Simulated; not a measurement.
How the band gap of CaO (Fm-3m, No. 225, 8 atoms in the cell; start mp-1079707) moves with the method

No measured value is used here. "Direct" holds for the 8-atom supercell only, which folds X onto Γ: in the primitive rocksalt cell this gap is indirect, from Γ to X.

```tsv
level (code)	value (eV)	cell (Å³/atom)
LDA	?	13.04
PBEsol	3.54 (direct)	13.54
r²SCAN	4.20 (direct)	13.78
r²SCAN+rVV10	?	13.65
dielectric-dependent PBEsol hybrid	6.06 (direct)	13.68
HSE06	5.31 (direct)	13.68
PBE0	6.05 (direct)	13.68
r²SCAN0	6.42 (direct)	13.68
```

Question: Fill in the missing entries.

Answer: 
- LDA, value (eV): 3.45 (direct)
- r²SCAN+rVV10, value (eV): 4.16 (direct)

Computed values are for a static lattice.  The dielectric-dependent PBEsol hybrid took an exact-exchange fraction of 0.260 (1/ε∞ as computed). Values are at the level's own equilibrium cell; dielectric-dependent PBEsol hybrid at the PBE-D3(BJ) cell; HSE06 at the PBE-D3(BJ) cell; PBE0 at the PBE-D3(BJ) cell; r²SCAN0 at the PBE-D3(BJ) cell. Cutoffs and k meshes differ between the levels. The program's density-functional and Hartree–Fock values are scalar-relativistic unless marked +SOC, with PAW data made under PBE.

A start named mp-… is a Materials Project structure, which need not be a measured phase.
